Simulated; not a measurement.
A geometry from early in the relaxation of a W slab with (110) faces (8 atoms a cell, 8 planes), at the in-plane lattice given.

```
CELL_PARAMETERS angstrom
      3.16000     0.00000     0.00000
      1.58000     2.23446     0.00000
      0.00000     0.00000    35.00000
ATOMIC_POSITIONS crystal
  W  0.00000 0.00000 0.22857
  W  0.50000 0.00000 0.29241
  W  0.00000 0.00000 0.35625
  W  0.49637 0.98836 0.41959
  W  0.99662 0.00295 0.48445
  W  0.50163 0.01339 0.54859
  W  0.00434 0.00498 0.61158
  W  0.50094 0.98956 0.67463
```

Model: 8-atom slab, 11x13x1 mesh, Fermi-Dirac 0.1 eV, dipole correction, one frame; started from hand-built positions of the clean slab, free atoms shaken by 0.03 Å; no spin, no spin-orbit, no U.

Question: Which of the free atoms feel forces over three tenths of the largest in PBE, and what are they? Held atoms (counted from 1): 1, 2, 3.

Answer: 

| atom | Fx (eV/Å) | Fy | Fz |
|---|---|---|---|
| W7 | -0.06 | -0.04 | 0.76 |
| W6 | -0.14 | -0.14 | -0.47 |
| W4 | 0.18 | 0.20 | 0.38 |
